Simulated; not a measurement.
**Unnamed-code run on GeS2 (I-42d, 6 atoms in the cell): self-consistent single point**

Method of the run: HSE06, default PAW files made with PBE (plane waves; the unnamed code).

The input file:

Unnamed-code input:
```yaml
# GeS2
crystal:
  lattice:
    - [-2.895398, 2.895398, 4.570714]
    - [2.895398, -2.895398, 4.570714]
    - [2.895398, 2.895398, -4.570714]
  atoms:
    - { symbol: Ge, position: [0.000000, 0.000000, 0.000000] }
    - { symbol: Ge, position: [0.750000, 0.250000, 0.500000] }
    - { symbol: S, position: [0.647070, 0.625000, 0.522070] }
    - { symbol: S, position: [0.375000, 0.897070, 0.022070] }
    - { symbol: S, position: [0.102930, 0.125000, 0.477930] }
    - { symbol: S, position: [0.875000, 0.352930, 0.977930] }
basis:
  ecutwfc: 420.0
kpoints:
  mp_grid: { grid: [4, 4, 4] }
hamiltonian:
  xc: hse06
  pseudopotentials: { kind: paw }
scf:
  occupations: { method: fixed }
output:
  forces: true
  eigenvalues: true
  stress: true
```

The program printed (abridged):

```
WARN output.stress: scf.convergence.dr2_threshold = 1e-7 eV (the SCF's general default) is looser than the 6e-10 eV advised for a printed stress (1e-10 eV for …
WARN output.stress: scf.exx.energy_threshold = 1e-6 eV is looser than the 6e-8 eV advised for a stress under a hybrid functional (1e-8 eV for each atom of the …
WARN dft: RAYON_NUM_THREADS=1 ignored (pool sized by the plan → 1); use --threads N
Pseudopotentials: kind: paw
Pseudopotential: Ge, paw, valence charge 14
Pseudopotential: S, paw, valence charge 6
davidson cushion auto → on  (no smearing: the cushion is to keep the highest requested band from converging to the state above it …
Crystal: 6 atoms, lattice volume = 153.271 Å³
Basis set: ecut = 420 eV, 3007 PW (Γ), exchange–correlation on 90×90×90 points (8 copies of the dense FFT grid, shifted against one another)
Bands: 32, of which v1, the nominal top of the filled ones, is band 26 counted from 1 (25 counted from 0)
Symmetry: 8 space group operations
Space group: I-42d (ITA 122), of the structure as read, at distance tolerance 5.4e-5 Å
k-points: 13 of 64 (time reversal used)
PAW frozen core: Ge, regenerated for the run's functional, and the local potential with it
PAW frozen core: S, regenerated for the run's functional, and the local potential with it
Initial density: superposition of atomic densities (neutral atoms: chi_scale 0, normalization atom), corrected by the library's trained network
Initial wavefunctions: pseudopotential atomic-orbital guess
Eigensolver: davidson
Functional: x = pbe(κ = 0.804, μ = 0.2195149727645171), c = pbe(β = 0.06672455060314922), warm-up for x = pbe(κ = 0.804, μ = 0.2195149727645171) + 0.25 (exact − pbe) at short range (hse, ω = 0.20786987370883472 Å⁻¹), c = pbe(β = [...]
   [... inner SCF lines left out ...]
SCF 1 stopped early in 3 iterations: F = -12200.099902 eV  dr2 = 5.40e-5
Functional: x = pbe(κ = 0.804, μ = 0.2195149727645171) + 0.25 (exact − pbe) at short range (hse, ω = 0.20786987370883472 Å⁻¹), c = pbe(β = 0.06672455060314922); HSE06 as pw.x's `hse` composes it (authors' and Libxc's form: `xc: wpbeh`)
Exchange kernel: α = 0.2500, screened, ω = 0.2079 Å⁻¹, Wigner–Seitz truncation, v(0) = 1046.6233 eV·Å³, q-mesh 4×4×4, nearest image of the exchange supercell L = 23.16 Å, pair-density grid 24×24×24, without the augmentation charges, whose exchange [...]
SCF 2 stopped early in 7 iterations: F = -12203.950769 eV  dr2 = 3.39e-6
hybrid outer 1: dexx = +2.239e-2 eV, tail = 7.87e-5 eV
Exchange kernel: α = 0.2500, screened, ω = 0.2079 Å⁻¹, Wigner–Seitz truncation, v(0) = 1046.6233 eV·Å³, q-mesh 4×4×4, nearest image of the exchange supercell L = 23.16 Å, pair-density grid 24×24×24, without the augmentation charges, whose exchange [...]
SCF 3 converged in 5 iterations: F = -12203.951170 eV  dr2 = 2.02e-9
hybrid outer 2: dexx = +1.058e-6 eV, tail = 4.07e-8 eV, Δε = 1.83e-3 eV (about 6.23e-5 eV left of the loop's levels), ΔF = 2.74e-3 eV/Å (tail 5.61e-4)
hybrid SCF converged: 2 outer / 12 inner (+3 warm-up), last move |dexx| = 1.06e-6 eV, tail = 4.07e-8 eV
Stability not checked (fock_operator)
Free energy (F): -12203.951170 eV
Frozen-core exchange: fock
Harris-Foulkes:  -12203.951170 eV  (|F-HF|=5.26e-9)
Internal energy: -12203.951170 eV  (E = F + TS)
E sigma→0 (E₀):  -12203.951170 eV
Fermi energy:    2.715397 eV
--- Per-component energies (eV) ---
  E_band       = -581.787887
  E_kinetic    = 638.736936
  E_local      = -6758.114650  (includes V_loc(G=0)·N_el)
  E_nonlocal   = 957.047961
  E_hartree    = 2908.225324
  E_xc         = -429.801842
  E_vxc        = -379.963909  (∫ρ·V_xc dr)
  E_exx        = -153.775007  (= α·E_x^exact, valence–valence)
  E_paw        = -6400.133167  (= ΣΔE_a)
  E_vpaw       = -548.392680  (= ΣTr[D̂ρ^β])
  E_aug_tail   = 0.000570  (compensation charges beyond the density's cutoff)
  E_ewald      = -2965.033154
  E_core_change = -1.104141  (= ΣΔE_core)
  E_smearing   = -0.000000  (= −TS)
  E_closure    = 0.000000  (closes the sum)
  Σ components = -12203.951170   (vs F -12203.951170, Δ=0.00e0)
--- Forces (eV/Å), atoms counted from 1 ---
  atom   1  Ge     0.00000000    -0.00000000     0.00000000
  atom   2  Ge     0.00000000     0.00000000     0.00000000
  atom   3  S      0.00000000     0.62314563    -0.00000000
  atom   4  S      0.62314563    -0.00000000     0.00000000
  atom   5  S      0.00000000    -0.62314563    -0.00000000
  atom   6  S     -0.62314563     0.00000000     0.00000000
  max |Σ_I F_I| component: 1.13e-16 eV/Å
--- Stress (GPa, compression-positive) ---
       -3.798777       0.000000       0.000000
        0.000000      -3.798777      -0.000000
        0.000000       0.000000      -2.529763
  P = ⅓ Tr σ = -3.3758 GPa (-33.758 kbar)
  The stress holds the Pulay correction. Without it, at fixed plane waves, as pw.x and ABINIT print it: P = -3.3954 GPa
--- Band table (eV; the first three rows and the last of 13) ---
  k-point 0: bands = ["-24.6360", "-24.6259", "-24.6259", "-24.6218", "-24.6097", "-24.6097", "-24.5841", "-24.5784", "-24.5720", "-24.5652", "-12.3494", "-10.0018", "-10.0018", "-9.5458", "-6.6121", "-2.5280", "-1.8870", "-1.8870", "-0.9466", [...]
  k-point 1: bands = ["-24.6350", "-24.6283", "-24.6234", "-24.6195", "-24.6119", "-24.6114", "-24.5833", "-24.5792", "-24.5706", "-24.5659", "-12.0559", "-10.4596", "-10.0585", "-9.7105", "-6.0490", "-3.5714", "-1.5463", "-0.9907", "-0.6014", [...]
  k-point 2: bands = ["-24.6321", "-24.6321", "-24.6180", "-24.6180", "-24.6150", "-24.6150", "-24.5812", "-24.5812", "-24.5679", "-24.5679", "-11.3091", "-11.3091", "-10.0059", "-10.0059", "-4.8733", "-4.8733", "-0.9942", "-0.9942", "-0.2781", [...]
  k-point 12: bands = ["-24.6288", "-24.6288", "-24.6276", "-24.6276", "-24.6078", "-24.6078", "-24.5816", "-24.5816", "-24.5684", "-24.5684", "-11.2922", "-11.2922", "-10.0857", "-10.0857", "-4.6656", "-4.6656", "-1.0611", "-1.0611", "0.6723", [...]
```

The run converged, with 15 iterations in all over 3 SCF loops.

The starting cell comes from a database of computed structures (which also holds hypothetical and non-ambient phases and stackings), without a prior relaxation at this level. Its lattice was rescaled by a random factor within 2.5 % of one. With a pressure of about -3 GPa the cell is away from its equilibrium volume at this level. The unnamed code's pressure includes its estimate of the finite-basis (Pulay) stress.

Cost on one core of a shared machine: roughly 2 min.
